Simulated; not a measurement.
**Pb on the Bi site in Bi2Te3**

These are PBE-D3(BJ), PAW (plane waves to 420 eV) values and carry that method's errors. Details: 135-site cell; 2×2×1 Γ-centred k-points; start: the Bi site; host gap 0.27 eV; charged states image-corrected; no spin–orbit coupling; not converged in cell size; flagged in the runs: a host whose relaxation on this sampling wasn't shown to rest.

Neighbours after relaxation, in Å: of the Pb atom: Te 3.13, Te 3.13, Te 3.13, Te 3.28, Te 3.29, Te 3.29.

```csv
charge,moment (μB),point group,largest move off a lattice site (Å),image correction with alignment (eV)
−1,not spin-polarised,C3v,0.05,0.01
```

Point groups are those of the whole cell at tolerances of 0.03 and 0.1 Å ("near" where only the looser one holds); none is given for unsettled states.

No usable result was obtained for charge +1, 0.

Flagged in the runs: a host whose relaxation on this sampling wasn't shown to rest.

All states together cost roughly 8 core-hours.
